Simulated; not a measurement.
Start of a relaxation of (Si,Ge,Sn) alloy cell Sn7Ge4Si5 (hexagonal diamond (lonsdaleite) start), prepared with a machine-learned potential:

```yaml
crystal:
  lattice:
    - [-4.22564, -0.00412, -7.01602]
    - [4.22511, -0.01619, -7.01571]
    - [4.23577, -7.41178, -0.01049]
  atoms:
    - { symbol: Si, position: [0.29280, 0.65702, 0.13647] }
    - { symbol: Sn, position: [0.78823, 0.13996, 0.13828] }
    - { symbol: Ge, position: [0.30473, 0.61363, 0.69389] }
    - { symbol: Sn, position: [0.81087, 0.11459, 0.69416] }
    - { symbol: Sn, position: [0.68493, 0.37439, 0.33172] }
    - { symbol: Sn, position: [0.21508, 0.83414, 0.34885] }
    - { symbol: Si, position: [0.67928, 0.39289, 0.81420] }
    - { symbol: Ge, position: [0.22131, 0.86457, 0.83596] }
    - { symbol: Sn, position: [0.89571, 0.56558, 0.35343] }
    - { symbol: Sn, position: [0.41084, 0.04238, 0.34000] }
    - { symbol: Ge, position: [0.87180, 0.54729, 0.81013] }
    - { symbol: Si, position: [0.37768, 0.05978, 0.83820] }
    - { symbol: Sn, position: [0.10536, 0.47272, 0.13735] }
    - { symbol: Si, position: [0.60036, 0.95629, 0.13826] }
    - { symbol: Si, position: [0.13339, 0.43068, 0.69384] }
    - { symbol: Ge, position: [0.60763, 0.93408, 0.69524] }
```

These are PBE (plane waves to 420 eV, PAW) values and carry that method's errors. Scalar-relativistic, without spin–orbit coupling. Its k-point mesh 4×4×4, Fermi–Dirac width 0.01 eV.

Held fixed: nothing of the cell; free forces relaxed under 0.03 eV/Å.

What does it relax into, and how much energy is released?

The energy falls by 0.210 eV, and the end has space group P1.

```yaml
crystal:
  lattice:
    - [-4.24394, -0.00051, -7.00904]
    - [4.26426, -0.00536, -7.02129]
    - [4.25821, -7.44157, -0.00910]
  atoms:
    - { symbol: Si, position: [0.29780, 0.65210, 0.14298] }
    - { symbol: Sn, position: [0.78335, 0.14321, 0.14143] }
    - { symbol: Ge, position: [0.31051, 0.61721, 0.68881] }
    - { symbol: Sn, position: [0.80574, 0.12484, 0.68624] }
    - { symbol: Sn, position: [0.68415, 0.37457, 0.32984] }
    - { symbol: Sn, position: [0.20418, 0.83945, 0.34119] }
    - { symbol: Si, position: [0.68772, 0.38378, 0.82278] }
    - { symbol: Ge, position: [0.21664, 0.86264, 0.83891] }
    - { symbol: Sn, position: [0.89334, 0.56693, 0.34516] }
    - { symbol: Sn, position: [0.40295, 0.04301, 0.34019] }
    - { symbol: Ge, position: [0.87530, 0.54966, 0.81953] }
    - { symbol: Si, position: [0.38314, 0.05248, 0.83753] }
    - { symbol: Sn, position: [0.11358, 0.46506, 0.14499] }
    - { symbol: Si, position: [0.59762, 0.95664, 0.14305] }
    - { symbol: Si, position: [0.12970, 0.43398, 0.68992] }
    - { symbol: Ge, position: [0.61428, 0.93445, 0.68746] }
```
